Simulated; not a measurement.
NaI: response to strain

Start from NaI in the rock salt structure (space group Fm-3m, No. 225; a = 6.402 Å).

Strains are applied to the cell and any free atomic positions relax.

All numbers come from PBEsol (PAW; 420 eV plane waves; no spin-orbit coupling).

```
isotropic strain (%)  band gap (eV)
--------------------  -------------
-3                             3.86
-2.5                           3.81
-2                             3.77
-1                                ?
0                              3.60
0.5                            3.56
1                              3.52
2                              3.45
3                              3.38
```

Q: Fit E_g = E₀ + Dε (ε in %) to the rows shown and predict the withheld row.

A: Least squares on the printed values gives E₀ = 3.61 eV, D = -80.5 meV per % of strain (largest residual 0.01 eV); this predicts 3.69 eV, and the run gives 3.68 eV, in agreement.

Spin-orbit coupling, missing from the scalar runs, can matter with I. No phonon test of stability was made.
